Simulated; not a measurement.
SiF4 (I-43m, No. 217, 5 atoms in the cell), treated with revPBE (PAW).

Settings: plane-wave cutoff 520 eV, 10×10×10 k mesh, Fermi–Dirac smearing 0.01 eV, scalar-relativistic PAW data made under PBE.

Cell (relaxed at this level):

```yaml
crystal:
  lattice:
    - [-3.21370, 3.21370, 3.21370]
    - [3.21370, -3.21370, 3.21370]
    - [3.21370, 3.21370, -3.21370]
  atoms:
    - { symbol: Si, position: [0.00000, 0.00000, 0.00000] }
    - { symbol: F, position: [0.71553, 0.71553, 0.71553] }
    - { symbol: F, position: [0.00000, 0.00000, 0.28447] }
    - { symbol: F, position: [0.00000, 0.28447, 0.00000] }
    - { symbol: F, position: [0.28447, 0.00000, 0.00000] }
```

Task: Give the computed band gap and smallest direct gap on the k points sampled.

Result: 
- band gap: 8.01 eV (indirect)
- smallest direct gap on the k points sampled: 8.12 eV

Note: the relaxation could not lower the start's symmetry, so the cell can be a saddle point above a distorted one.

Static lattice: no zero-point or thermal effects.
